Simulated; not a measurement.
# How a calculation on HgF2 (Fm-3m, 3 atoms in the cell) responds to its settings

```yaml
crystal:
  lattice:
    - [0.00000, 2.77000, 2.77000]
    - [2.77000, 0.00000, 2.77000]
    - [2.77000, 2.77000, 0.00000]
  atoms:
    - { symbol: Hg, position: [0.00000, 0.00000, 0.00000] }
    - { symbol: F, position: [0.25000, 0.25000, 0.25000] }
    - { symbol: F, position: [0.75000, 0.75000, 0.75000] }
```

Base run A: RPBE, default PAW files made with PBE, self-consistent single point.

Its settings: basis.ecutwfc = 30.9 Ry; kpoints.mp_grid.grid = 7 7 7; hamiltonian.xc = rpbe; hamiltonian.pseudopotentials = {kind: paw} (the program's default PAW files); scf.occupations.method = gaussian; scf.occupations.width = 0.0147 Ry.

The starting cell comes from a database of published, mostly measured structures (it also holds non-ambient and calculated ones), without a prior relaxation at this level. Spin-orbit coupling is off. In the base run, with a pressure of about 10 GPa the cell is away from its equilibrium volume at this level. The program's pressure includes its estimate of the finite-basis (Pulay) stress.

ΔF is the free energy per atom less that of run A. The gap is taken between the highest nominally filled band and the next one. 

```
run  scf.occupations.width, scf.occupations.method  ΔF (meV/atom)  pressure (GPa)  gap on the mesh (eV)  TS (meV/atom)
---  ---------------------------------------------  -------------  --------------  --------------------  -------------
A                              0.0147 Ry, gaussian           0.00            9.97                 1.092            0.0
B                               0.022 Ry, gaussian          -0.01            9.97                 1.092            0.1
C                            0.022 Ry, fermi_dirac           -3.7           10.07                 1.098           14.8
D                             default, tetrahedron           0.00            9.97                 1.092            0.0
E                                   default, fixed           0.00            9.97                 1.092            0.0
```

Run C against A: The free energy drops by 3.7 meV/atom and the pressure goes from 9.97 to 10.07 GPa.

Run E against A: The free energy hardly moves (within 1 meV/atom), the pressure stays at 9.97 GPa and the gap on the mesh stays at 1.092 eV.

Run D against A: The free energy stays essentially unchanged (within 1 meV/atom), the pressure stays at 9.97 GPa and the gap on the mesh stays at 1.092 eV.

Keys are those of the program.
